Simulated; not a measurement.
Start of a relaxation of fcc Al (1 1 1) on wurtzite ZnO (0 0 1) (film strained to the substrate, faces as cut), prepared with a machine-learned potential:

```xyz
52
Lattice="5.6802 0.0000 0.0011 -2.8401 4.9192 -0.0009 0.4788 -0.2753 26.1694" Properties=species:S:1:pos:R:3 pbc="T T T"
Zn     0.8408     1.7057     1.0936
Zn     3.6982     3.3259     1.0603
Zn     3.9520    -0.0953     1.0730
Zn     1.9043     3.2719     3.7499
Zn     1.9045    -0.0054     3.7178
Zn     4.7345     1.6399     3.7343
O      0.9509     1.6387     3.1225
O      3.7882     3.2787     3.1072
O      3.8061    -0.0101     3.1101
O      1.8985     3.2768     5.7584
O      1.8993    -0.0036     5.7378
O      4.7366     1.6377     5.7486
Zn     0.9509     1.6324     6.3995
Zn     3.7949     3.2797     6.4031
Zn     3.7879    -0.0008     6.4029
Zn     1.8956     3.2774     9.0531
Zn     1.8953    -0.0005     9.0578
Zn     4.7368     1.6388     9.0555
O      0.9494     1.6373     8.4067
O      3.7904     3.2790     8.4100
O      3.7885    -0.0008     8.4100
O      1.8945     3.2773    11.0696
O      1.8951     0.0006    11.0730
O      4.7374     1.6386    11.0713
Zn     0.9486     1.6396    11.7030
Zn     3.7883     3.2780    11.6964
Zn     3.7897    -0.0010    11.6966
Zn     1.9041     3.2691    14.3204
Zn     1.8818    -0.0033    14.3159
Zn     4.7399     1.6528    14.3211
O      0.9483     1.6400    13.7354
O      3.7879     3.2785    13.7250
O      3.7896     0.0000    13.7221
O      1.8309     3.4669    16.3447
O      2.0827    -0.0423    16.3403
O      4.5984     1.4983    16.3465
Al    -0.5602     2.1120    18.0317
Al     2.1038     2.6990    18.0244
Al     1.2665     0.0883    18.0137
Al     3.7836     0.0017    16.8354
Al     2.4246     0.8415    20.3854
Al     5.2320     0.7854    20.4584
Al     0.9231     3.2830    20.4535
Al     3.7899     3.2842    20.1880
Al     2.3832     4.0712    22.7474
Al    -0.5244     4.0928    22.7095
Al     3.8103     1.6917    22.7189
Al     0.9941     1.6183    22.7366
Al    -0.3789     2.4125    25.0617
Al     2.3931     2.5167    25.2013
Al     0.9042    -0.0478    25.2057
Al     3.7026     0.0484    24.9081
```

These are PBE (plane waves to 420 eV, PAW) values and carry that method's errors. Scalar-relativistic, without spin–orbit coupling; the runs are not spin-polarised. Its k-point mesh 5×5×1, Fermi–Dirac width 0.05 eV.

Held fixed: cell quantities a, b, gamma; free forces relaxed under 0.04 eV/Å.

What does it relax into, and how much energy is released?

The energy falls by 1.375 eV, and the end has space group P1.

```xyz
52
Lattice="5.6802 0.0000 -0.0013 -2.8401 4.9190 0.0462 0.4674 -0.0310 25.4952" Properties=species:S:1:pos:R:3 pbc="T T T"
Zn     0.8020     1.8725     1.0091
Zn     3.5840     3.3646     1.0126
Zn     4.1156     0.3687     0.9994
Zn     1.8742     3.4807     3.6707
Zn     1.8907     0.1935     3.5792
Zn     4.7185     1.8491     3.6737
O      0.9268     1.8501     2.9916
O      3.7626     3.4756     2.9859
O      3.7955     0.2140     2.9573
O      1.8826     3.4601     5.6615
O      1.8854     0.1752     5.5931
O      4.7202     1.8216     5.6579
Zn     0.9441     1.8033     6.2798
Zn     3.7779     3.4637     6.3098
Zn     3.7671     0.1717     6.2769
Zn     1.8805     3.4219     8.9437
Zn     1.8826     0.1552     8.9218
Zn     4.7328     1.7877     8.9249
O      0.9404     1.7917     8.2906
O      3.7788     3.4366     8.3239
O      3.7758     0.1538     8.2906
O      1.8786     3.3967    10.9768
O      1.8815     0.1444    10.9520
O      4.7437     1.7682    10.9590
Zn     0.9403     1.7648    11.6163
Zn     3.7813     3.4027    11.5479
Zn     3.7831     0.1252    11.5260
Zn     1.9164     3.4153    14.2030
Zn     1.9094     0.0607    14.1706
Zn     4.6880     1.7442    14.1899
O      0.9440     1.7446    13.7241
O      3.7843     3.3851    13.5859
O      3.7847     0.1062    13.5703
O      2.3502     4.1246    16.2877
O      2.3299    -0.6993    16.2480
O      3.8426     1.7316    16.2644
Al    -0.4154     2.5252    17.2174
Al     2.3390     2.4840    17.2135
Al     0.9215     0.1225    17.1925
Al     3.7892     0.0726    17.1140
Al     2.3843     0.8679    19.4991
Al     5.2042     0.8576    19.4937
Al     0.9490     3.3408    19.5254
Al     3.7868     3.3262    19.4927
Al     2.3856     4.1257    21.9192
Al    -0.4976     4.1064    21.8993
Al     3.7956     1.6770    21.8878
Al     0.9549     1.6599    21.9274
Al    -0.4296     2.4313    24.3393
Al     2.4276     2.4898    24.2834
Al     0.9509     0.0425    24.3494
Al     3.7407    -0.0229    24.1359
```
